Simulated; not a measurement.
In a free zigzag chain of Sb atoms, two spin-degenerate bands meet at the Fermi level at the zone edge, one coming from below and one from above. No band crosses it elsewhere.

Method: PBE (plane waves to 420 eV, PAW). Mesh 1×1×64. No spin polarisation, so a magnetic state wasn't tested. It repeats along c; a and b span vacuum. A hypothetical model. Symmetry and one short period hold its shape; lower forms weren't sought. Pairing along the axis, which can open a gap, is among the distortions not tried. Values not marked SOC lack spin–orbit coupling.

Task: What are the conductance and the two-terminal resistance of a perfect, endless piece?

Result: The two bands run through each other at the zone edge, where k and −k are the same point, so together they give one mode in each direction. Counting spin there are 2 modes, each carrying e²/h = 38.74 μS. G = 2 × 38.74 = 77.5 μS and R = 1/G = 12.91 kΩ, whatever the length. Scattering by phonons, roughness and contacts can only raise R.
